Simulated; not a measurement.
# Fault energy along a straight shift: fcc Au, (100) plane

A periodic column of 6 atoms of fcc Au, 12.5 Å high, is shifted on one (100) plane along ½⟨110⟩ by a part s of the full lattice translation (2.94 Å), which needn't be a system on which this crystal slips. Atoms relax along the normal alone. The height of the cell is held, which stores elastic energy in the column and can raise γ by a tenth or more near the midpoint. γ counts from the perfect crystal, is rounded to 10 mJ/m² and is symmetric about s = 0.5. Two Fourier terms, γ = A·sin²(πs) + B·sin²(2πs), make γ/x = (A + 4B) - 4B·x a line in x = sin²(πs), since sin²(2πs) = 4x(1 - x). Computed with PBE (plane waves to 420 eV, PAW). All rows share a 14×14×4 k mesh and Fermi-Dirac smearing of 0.1 eV (energies taken to zero smearing), without spin polarisation or spin-orbit coupling. Tilting the cell moves the k points along the normal.

| s | x | γ/x (J/m²) | γ (mJ/m²) |
|---|---|---|---|
| 0.10 | 0.095 | 0.63 | 60 |
| 0.16 | 0.232 | 0.56 | 130 |
| 0.22 | 0.406 | 0.47 | 190 |
| 0.28 | 0.594 | 0.42 | 250 |
| 0.34 | 0.768 | 0.36 | 280 |
| 0.50 | 1.000 | ? | ? |

Q: Using a straight line, estimate the missing γ/x at x = 1.000 from the other rows, showing the fit.

A: With u = x - 0.42, the rows have u = -0.32500, -0.18800, -0.01400, 0.17400, 0.34800. Means: u -0.0010000, γ/x 0.488. About the means, the sum of products is -0.11581 and the sum of squares of u is 0.29254; the slope is their ratio. Least squares gives γ/x = 0.488 - 0.396·u. Residuals (row less fit): 0.013, -0.002, -0.024, 0.001, 0.010; standard error 0.017 (degrees of freedom: 3). The slope is -4B, so B = 0.10 J/m². At the withheld row, u = 0.58000, so γ/x = 0.488 - 0.396 × 0.58000 = 0.258 J/m². The calculation gives 0.33 J/m², 0.072 J/m² above the prediction (24.0 % of the range of γ/x in the table). The row lies outside the fitted rows, so this is an extrapolation.

A run at s = 0.41 isn't shown. The withheld row is the midpoint of the path, where γ/x = γ = A; a path off this straight line can cost less. Only series are tabulated that rise all the way to the midpoint and whose fitted rows scatter about the line by under 15 % of the table's range (standard error). Where residuals curve, a third Fourier term may be missing.

Each row is one calculation, so residuals can be the form's limits or numerical noise.
